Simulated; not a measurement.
Carrier properties of PbSe under load (space group I4/mmm)

```
CELL_PARAMETERS angstrom
      0.00000     3.05235     3.02922
      3.05235     0.00000     3.02922
      3.05235     3.05235     0.00000
ATOMIC_POSITIONS crystal
  Pb 0.00000 0.00000 0.00000
  Se 0.50000 0.50000 0.50000
```

Computed with PBEsol with spin-orbit coupling, rigid bands (plane waves, PAW). Condition of this run: uniaxial stress zz = 1 GPa (compression positive) (the target of the relaxation; the stress computed in this run is 0.47 GPa along z and -0.44 GPa along x and y). Cell: cell and atoms relaxed with PBEsol, then loaded as said.

The band gap is 0.33 eV and the electron conductivity mass (300 K, dilute) is 0.27 (x), 0.27 (y), 0.28 (z) mₑ. The hole conductivity mass (300 K, dilute) is 0.32 (x), 0.32 (y), 0.23 (z) mₑ. The effective density of states N_c (300 K) is 2.9e19 cm⁻³ and the effective density of states N_v (300 K) comes out as 4.9e19 cm⁻³. The density-of-states mass, electrons is 1.10 mₑ. The density-of-states mass, holes is 1.56 mₑ. The Seebeck coefficient, n-type 1e19 cm⁻³, 300 K is -287 μV/K. The best n-type power factor at 300 K for τ = 10 fs (best axis; densities from 1e16 to 1e21 cm⁻³ tried, whether or not they can be reached) comes out as 13.0 μW/(cm·K²) at 1e20 cm⁻³. The Seebeck coefficient, p-type 1e19 cm⁻³, 300 K comes out as 371 μV/K. The best p-type power factor at 300 K for τ = 10 fs (best axis; densities from 1e16 to 1e21 cm⁻³ tried, whether or not they can be reached) is 76 μW/(cm·K²) at 3e20 cm⁻³.

Rigid bands; masses and Seebeck coefficients take one relaxation time τ for all states and one kind of carrier; polarons and phonon drag are left out. With spin-orbit coupling this level can invert the band order at L, and then gap and masses differ in kind from the real crystal's.
